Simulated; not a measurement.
**A self-consistent single point of Rb2ZnF4 (I4mm, 7 atoms in the cell) with the unnamed code**

Level of theory: PBEsol, default PAW files made with PBE (plane waves; the unnamed code).

This input was run:

Unnamed-code input:
```yaml
crystal:
  lattice:
    - [-2.067589, 2.067589, 6.861794]
    - [2.067589, -2.067589, 6.861794]
    - [2.067589, 2.067589, -6.861794]
  atoms:
    - { symbol: Rb, position: [0.356633, 0.356633, 0.000000] }
    - { symbol: Rb, position: [0.647010, 0.647010, 0.000000] }
    - { symbol: Zn, position: [0.000000, 0.000000, 0.000000] }
    - { symbol: F, position: [0.147740, 0.147740, 0.000000] }
    - { symbol: F, position: [0.852260, 0.852260, 0.000000] }
    - { symbol: F, position: [0.500000, 0.000000, 0.500000] }
    - { symbol: F, position: [0.000000, 0.500000, 0.500000] }
basis:
  ecutwfc: 420.0
kpoints:
  mp_grid:
    grid: [8, 8, 8]
hamiltonian:
  xc: pbesol
  pseudopotentials:
    kind: paw
scf:
  occupations:
    method: fixed
output:
  forces: true
  eigenvalues: true
  stress: true
```

Output (repeated stretches shortened):

```
WARN dft: RAYON_NUM_THREADS=1 ignored (pool sized by the plan → 1); use --threads N
basis.fft_grid_basis auto: the FFT boxes are laid along the combinations [[1, 0, 1], [0, 1, 1], [0, 0, 1]] of the cell's own vectors, 4.135, 4.135 and 7.459 Å …
Pseudopotentials: kind: paw
Pseudopotential: Rb, paw, valence charge 9
Pseudopotential: Zn, paw, valence charge 12
Pseudopotential: F, paw, valence charge 7
Crystal: 7 atoms, lattice volume = 117.335 Å³
Basis set: ecut = 420 eV, 2275 PW (Γ), FFT grids on a1+a3, a2+a3, a3, exchange–correlation on 60×60×100 points (8 copies of the dense FFT grid, shifted against one another)
Bands: 36, of which v1, the nominal top of the filled ones, is band 29 counted from 1 (28 counted from 0)
Symmetry: 8 space group operations
Space group: I4mm (ITA 107), of the structure as read, at distance tolerance 4.9e-5 Å
k-points: 59 of 512 (time reversal used)
PAW frozen core: Rb, regenerated for the run's functional, and the local potential with it
PAW frozen core: Zn, regenerated for the run's functional, and the local potential with it
PAW frozen core: F, regenerated for the run's functional, and the local potential with it
Initial density: superposition of atomic densities (neutral atoms: chi_scale 0, normalization atom), corrected by the library's trained network
Initial wavefunctions: pseudopotential atomic-orbital guess
Eigensolver: davidson
Functional: x = pbesol(κ = 0.804, μ = 0.12345679012345678), c = pbesol(β = 0.046)
SCF iter   1: F=—  HF=-12923.694319 eV  |F-HF|=—  |Δ(HF+E_count)|=         —  Δρ=1.25e-2  dr2=1.17e-1  ethr=1.77e-3  ⟨swp⟩=5.0  Hψ=8489  notcnv=0  defer=274
all-band conjugate gradients solve this SCF's bands
preconditioner: auto → Resta (q_TF=auto, 2.426 Å⁻¹)
SCF iter   2: F=—  HF=-12923.661357 eV  |F-HF|=—  |Δ(HF+E_count)|=   3.30e-2  Δρ=2.50e-3  dr2=2.69e-3  ethr=2.01e-4  ⟨swp⟩=2.0  Hψ=4282  notcnv=0  defer=292
SCF iter   3: F=—  HF=-12923.661068 eV  |F-HF|=—  |Δ(HF+E_count)|=   2.89e-4  Δρ=8.29e-4  dr2=5.14e-4  ethr=4.64e-6  ⟨swp⟩=2.0  Hψ=3596  notcnv=0  defer=295
SCF iter   4: F=—  HF=-12923.661283 eV  |F-HF|=—  |Δ(HF+E_count)|=   2.15e-4  Δρ=4.52e-4  dr2=1.37e-4  ethr=8.87e-7  ⟨swp⟩=2.0  Hψ=3469  notcnv=0  defer=295
SCF iter   5: F=—  HF=-12923.661243 eV  |F-HF|=—  |Δ(HF+E_count)|=   4.02e-5  Δρ=7.60e-5  dr2=3.55e-6  ethr=2.37e-7  ⟨swp⟩=2.0  Hψ=3006  notcnv=0  defer=165
SCF iter   6: F=—  HF=-12923.661244 eV  |F-HF|=—  |Δ(HF+E_count)|=   1.21e-6  Δρ=4.41e-5  dr2=1.44e-6  ethr=6.12e-9  ⟨swp⟩=2.0  Hψ=3715  notcnv=0  defer=135
SCF iter   7: F=—  HF=-12923.661244 eV  |F-HF|=—  |Δ(HF+E_count)|=   3.31e-7  Δρ=1.20e-5  dr2=1.19e-7  ethr=2.48e-9  ⟨swp⟩=2.1  Hψ=3398  notcnv=0  defer=135
SCF iter   8: F=-12923.661244 eV  HF=-12923.661244 eV  |F-HF|=1.05e-8  |Δ(HF+E_count)|=   3.51e-8  Δρ=2.37e-6  dr2=6.18e-9  ethr=1.72e-10  ⟨swp⟩=11.8  Hψ=11044  notcnv=0
SCF 1 converged in 8 iterations: F = -12923.661244 eV  dr2 = 6.18e-9
SCF converged after 8 iterations
Free energy (F): -12923.661244 eV
Harris-Foulkes:  -12923.661244 eV  (|F-HF|=1.05e-8)
Internal energy: -12923.661244 eV  (E = F + TS)
E sigma→0 (E₀):  -12923.661244 eV
Fermi energy:    3.498450 eV
--- Per-component energies (eV) ---
  E_band       = -228.904299
  E_kinetic    = 1342.840138
  E_local      = -6032.263990  (includes V_loc(G=0)·N_el)
  E_nonlocal   = 1269.737435
  E_hartree    = 2336.066215
  E_xc         = -709.051826
  E_vxc        = -731.365070  (∫ρ·V_xc dr)
  E_paw        = -7712.349596  (= ΣΔE_a)
  E_vpaw       = -749.993995  (= ΣTr[D̂ρ^β])
  E_aug_tail   = 0.007782  (compensation charges beyond the density's cutoff)
  E_ewald      = -3419.861870
  E_core_change = 1.214467  (= ΣΔE_core)
  E_smearing   = -0.000000  (= −TS)
  E_closure    = 0.000000  (closes the sum)
  Σ components = -12923.661244   (vs F -12923.661244, Δ=0.00e0)
--- Forces (eV/Å), atoms counted from 1 ---
  atom   1  Rb    -0.00000000     0.00000000    -0.05508759
  atom   2  Rb     0.00000000     0.00000000    -0.04727869
  atom   3  Zn    -0.00000000     0.00000000     0.03808291
  atom   4  F      0.00000000    -0.00000000    -0.07755308
  atom   5  F     -0.00000000     0.00000000     0.10833956
  atom   6  F      0.00000000    -0.00000000     0.01674591
  atom   7  F      0.00000000     0.00000000     0.01674591
  max |Σ_I F_I| component: 5.08e-6 eV/Å
--- Stress (GPa, compression-positive) ---
       -0.302313       0.000000      -0.000000
        0.000000      -0.302313       0.000000
       -0.000000      -0.000000      -0.967559
  P = ⅓ Tr σ = -0.5241 GPa (-5.241 kbar)
  The stress holds the Pulay correction. Without it, at fixed plane waves, as pw.x and ABINIT print it: P = -1.0069 GPa
--- Band table (eV; the first three rows and the last of 59) ---
  k-point 0: bands = ["-20.1705", "-20.0526", "-17.4300", "-17.0380", "-16.5394", "-16.4998", "-4.4954", "-4.2072", "-4.2072", "-4.1550", "-4.1550", "-4.0792", "-0.4933", "-0.1303", "-0.1303", "0.1466", "0.1466", "0.2564", "0.5315", "0.5530", [...]
  k-point 1: bands = ["-20.1497", "-20.0465", "-17.4004", "-17.0608", "-16.5482", "-16.5116", "-4.5173", "-4.2791", "-4.2092", "-4.1756", "-4.1188", "-4.0425", "-0.5228", "-0.5165", "-0.4974", "-0.0202", "0.0817", "0.1549", "0.6786", "1.0306", [...]
  k-point 2: bands = ["-20.1024", "-20.0346", "-17.3229", "-17.1150", "-16.5635", "-16.5326", "-4.5547", "-4.4473", "-4.2547", "-4.2288", "-4.1551", "-4.0226", "-1.2066", "-0.9873", "-0.5444", "-0.1948", "-0.1162", "-0.0402", "0.9152", "1.5928", [...]
  k-point 58: bands = ["-20.1200", "-20.1038", "-17.4422", "-17.0381", "-16.5296", "-16.4944", "-4.4743", "-4.2946", "-4.2946", "-4.1174", "-4.0613", "-4.0613", "-0.5552", "-0.1230", "-0.1230", "0.1378", "0.1378", "0.2564", "0.5530", "0.8211", [...]
```

The run converged in 8 iterations.

The starting cell comes from a database of computed structures (which also holds hypothetical and non-ambient phases and stackings), without a prior relaxation at this level. Its lattice was rescaled by up to half a per cent. One atom was moved a little off its site on purpose. The unnamed code's pressure includes its estimate of the finite-basis (Pulay) stress.
